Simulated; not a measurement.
# (InSb)5/(CdTe)11 zinc blende (110) superlattice on InSb (the substrate's cell is 0.3 % off cubic on its mesh, so the two in-plane strains differ)

A (110) superlattice of 5 layers of InSb and 11 of CdTe (both in the zinc blende type), in-plane lattice that of InSb; the cell holds In5Sb5Cd11Te11; the substrate's cell, relaxed on its own mesh, departs from cubic by 0.3 %.

Method: PBE (plane waves to 420 eV, PAW). Spin–orbit coupling is left out; with elements this heavy it can move edges by tenths of an eV. Its k-point mesh 7×5×1, Fermi–Dirac width 0.01 eV.

| Property | Value |
|---|---|
| period | 37.47 Å |
| in-plane lattice vector | 4.696 Å |
| strain of bulk CdTe held on this lattice, in plane and along the normal | +0.37 and +0.11 %, then -0.18 % |
| PBE gap of the superlattice over the mesh and listed points off it | under 0.05 eV |

```yaml
crystal:
  lattice:
    - [4.69647, 0.00000, 0.00000]
    - [0.00000, 6.62475, 0.00000]
    - [0.00000, 0.00000, 37.47125]
  atoms:
    - { symbol: In, position: [0.00000, 0.99705, 0.00201] }
    - { symbol: Sb, position: [0.50000, 0.24255, 0.99875] }
    - { symbol: In, position: [0.50000, 0.48122, 0.06222] }
    - { symbol: Sb, position: [0.00000, 0.73252, 0.06262] }
    - { symbol: In, position: [0.00000, 0.98386, 0.12522] }
    - { symbol: Sb, position: [0.50000, 0.23517, 0.12522] }
    - { symbol: In, position: [0.50000, 0.48122, 0.18823] }
    - { symbol: Sb, position: [0.00000, 0.73252, 0.18783] }
    - { symbol: In, position: [0.00000, 0.99705, 0.24843] }
    - { symbol: Sb, position: [0.50000, 0.24255, 0.25169] }
    - { symbol: Cd, position: [0.50000, 0.49894, 0.31197] }
    - { symbol: Te, position: [0.00000, 0.75476, 0.31336] }
    - { symbol: Cd, position: [0.00000, 0.01010, 0.37585] }
    - { symbol: Te, position: [0.50000, 0.25845, 0.37590] }
    - { symbol: Cd, position: [0.50000, 0.50711, 0.43844] }
    - { symbol: Te, position: [0.00000, 0.75633, 0.43788] }
    - { symbol: Cd, position: [0.00000, 0.00597, 0.50046] }
    - { symbol: Te, position: [0.50000, 0.25515, 0.50057] }
    - { symbol: Cd, position: [0.50000, 0.50565, 0.56295] }
    - { symbol: Te, position: [0.00000, 0.75481, 0.56280] }
    - { symbol: Cd, position: [0.00000, 0.00530, 0.62522] }
    - { symbol: Te, position: [0.50000, 0.25444, 0.62522] }
    - { symbol: Cd, position: [0.50000, 0.50565, 0.68749] }
    - { symbol: Te, position: [0.00000, 0.75481, 0.68764] }
    - { symbol: Cd, position: [0.00000, 0.00597, 0.74998] }
    - { symbol: Te, position: [0.50000, 0.25515, 0.74987] }
    - { symbol: Cd, position: [0.50000, 0.50711, 0.81200] }
    - { symbol: Te, position: [0.00000, 0.75633, 0.81256] }
    - { symbol: Cd, position: [0.00000, 0.01010, 0.87459] }
    - { symbol: Te, position: [0.50000, 0.25845, 0.87454] }
    - { symbol: Cd, position: [0.50000, 0.49894, 0.93847] }
    - { symbol: Te, position: [0.00000, 0.75476, 0.93708] }
```
